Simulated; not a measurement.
Start from PtS (space group P4_2/mmc, No. 131; a = 3.4751 Å, c = 6.0673 Å).

Computed with PBEsol, PAW, 420 eV (no spin-orbit coupling).

For the base:

The width of the top valence band comes out as 1.62 eV, the smallest direct gap comes out as 0.52 eV and the band gap is 0.52 eV. The c/a ratio is 1.746.

Modification: a hydrostatic pressure of 4.5 GPa.

Task: Predict the new width of the top valence band, smallest direct gap, band gap and c/a ratio.

Result: The width of the top valence band goes up by 0.11 eV to 1.73 eV; the smallest direct gap rises by 0.072 eV to 0.60 eV; the band gap increases by 0.055 eV (0.52 eV → 0.58 eV); the c/a ratio rises by 0.029 (1.746 → 1.775).

Spin-orbit coupling, missing from the scalar runs, can matter with Pt. Load acts through the strain it causes; cell and atoms are relaxed under it. No phonon test of stability was made.
